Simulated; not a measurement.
InP (R3m), the program with r2SCAN with spin-orbit coupling, rigid bands: Condition of this run: uniaxial stress along [111] of -1 GPa (compression positive) (the target of the relaxation). band gap 1.03 eV, N_c = 6.22e17 cm⁻³ and N_v = 1.40e19 cm⁻³ at 300 K, conductivity masses of 0.0875 mₑ (electrons) and 0.515 mₑ (holes), both averaged over directions; under this stress holes are heavier along [111] than across it. Take k_BT = 0.02585 eV.

Problem. What thermal injection velocity √(2k_BT/πm) limits a ballistic channel?

Solution. 1.82e7 cm/s for electrons and 7.50e6 cm/s for holes, a ratio of √(m_h/m_e) = 2.43, for dilute carriers and the direction-averaged masses; a real hole channel depends on its direction.

Problem. Find the intrinsic carrier density and the intrinsic Fermi level.

Solution. n_i = √(N_c N_v) exp(−E_g/2k_BT) = 2.95e18 × exp(−19.92) = 6.6e9 cm⁻³. The level lies (k_BT/2) ln(N_v/N_c) = 40 meV from mid-gap (positive towards the conduction band). Each 0.1 eV added to the gap lowers n_i by a factor of 6.9.

Rigid, parabolic bands with the computed gap; masses take one relaxation time for all states. Geometry: cell and atoms relaxed with PBEsol.
